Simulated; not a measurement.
This concerns the energy of the reaction between neutral defects in LiC6 (Aem2). Reaction: cell A + 3 Li (bcc) → 4 LiC6 (Aem2). The sign is products less reactants.

Cell A: a supercell of 28 sites of LiC6 (Aem2) with two empty Li sites amid 6 C; two empty Li sites amid 12 C; Li off the lattice sites (8 C at 2.40–2.67 Å); the closest two of these centres are 2.0 Å apart, the farthest 4.5 Å; the host is a structure built by hand that this text hasn't matched to a measured one; an odd number of electrons; spin state with PBE: no moments, k-point mesh 5×5×5.
```yaml
crystal:
  lattice:
    - [6.25476, 0.00000, 0.00000]
    - [0.00000, 6.13151, -0.03565]
    - [0.00000, -0.03565, 6.13151]
  atoms:
    - { symbol: C, position: [0.83967, 0.99855, 0.16246] }
    - { symbol: C, position: [0.83967, 0.16246, 0.99855] }
    - { symbol: C, position: [0.00706, 0.83772, 0.16624] }
    - { symbol: C, position: [0.00706, 0.16624, 0.83772] }
    - { symbol: C, position: [0.17327, 0.84099, 0.00365] }
    - { symbol: C, position: [0.17327, 0.00365, 0.84099] }
    - { symbol: C, position: [0.34136, 0.49819, 0.83664] }
    - { symbol: C, position: [0.34136, 0.66336, 0.00181] }
    - { symbol: C, position: [0.50405, 0.33586, 0.83786] }
    - { symbol: C, position: [0.50405, 0.66214, 0.16414] }
    - { symbol: C, position: [0.66638, 0.33514, 0.99985] }
    - { symbol: C, position: [0.66638, 0.50015, 0.16486] }
    - { symbol: C, position: [0.34136, 0.83664, 0.49819] }
    - { symbol: C, position: [0.34136, 0.00181, 0.66336] }
    - { symbol: C, position: [0.50405, 0.83786, 0.33586] }
    - { symbol: C, position: [0.50405, 0.16414, 0.66214] }
    - { symbol: C, position: [0.66638, 0.99985, 0.33514] }
    - { symbol: C, position: [0.66638, 0.16486, 0.50015] }
    - { symbol: C, position: [0.83967, 0.33754, 0.50145] }
    - { symbol: C, position: [0.83967, 0.50145, 0.33754] }
    - { symbol: C, position: [0.00706, 0.33376, 0.66228] }
    - { symbol: C, position: [0.00706, 0.66228, 0.33376] }
    - { symbol: C, position: [0.17327, 0.49635, 0.65901] }
    - { symbol: C, position: [0.17327, 0.65901, 0.49635] }
    - { symbol: Li, position: [0.12282, 0.25000, 0.25000] }
```

Reference: LiC6 (Aem2), 28 atoms in the cell, the relaxed perfect crystal repeated, atoms not moved again; this is a structure built by hand that this text hasn't matched to a measured one, k-point mesh 5×5×5 on the run's own vectors.

Reference: Li (bcc, Im-3m), 1 atom in the cell, k-point mesh 24×24×24 on the run's own vectors. Conventional cell: a = b = c = 3.439 Å, α = β = γ = 90.00°.

Plane-wave PAW calculations with the program, its default PAW set, cutoff 420 eV. The structures are at rest with PBE, within the held lattices. Neutral cells; Fermi-Dirac smearing of at most 0.10 eV in the solids, energies taken to zero width. Larger cells are relaxed from a start prepared with the learned potential CHGNet till forces fall under 0.03 eV/Å, which some starts already meet. A dispersion term (D3(BJ), or D4 for r2SCAN) was computed beside these levels and is taken off wherever the name lacks it. Nuclei at rest; no vibrational terms. The structures are the rest points that the relaxations reached, not proven lowest. No correction for cell size. Cell A has symmetry Cmm2 within 0.02 Å and got no random move, so less symmetric positions, which may lie lower, weren't tried.

What value does PBE give?

0.97 eV, for cell A + 3 Li (bcc) → 4 LiC6 (Aem2).
